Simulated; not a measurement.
The parent structure is PtSe2 in the CdI2 type structure (space group P-3m1, No. 164; layered).

```
CELL_PARAMETERS angstrom
      3.77238     0.00000     0.00000
     -1.88619     3.26698     0.00000
      0.00000     0.00000     4.81833
ATOMIC_POSITIONS crystal
  Pt 0.00000 0.00000 0.00000
  Se 0.33333 0.66667 0.26556
  Se 0.66667 0.33333 0.73444
```

Computed with PBE-D3(BJ) (PAW, scalar-relativistic without spin-orbit coupling).

Base values:

The lattice parameter a comes out as 3.772 Å and the c/a ratio is 1.277.

Now apply this change: a hydrostatic pressure of 10 GPa.

**Question.** Predict the new lattice parameter a.

**Answer.** The lattice parameter a drops by 0.0577 Å to 3.715 Å.

**Question.** Predict the new c/a ratio.

**Answer.** The c/a ratio falls by 0.0747, from 1.277 to 1.203.

Load acts through the strain it causes; cell and atoms are relaxed under it. Whether these cells are dynamically stable was not tested. Competing high-pressure phases were not computed. The final runs are not spin-polarised.
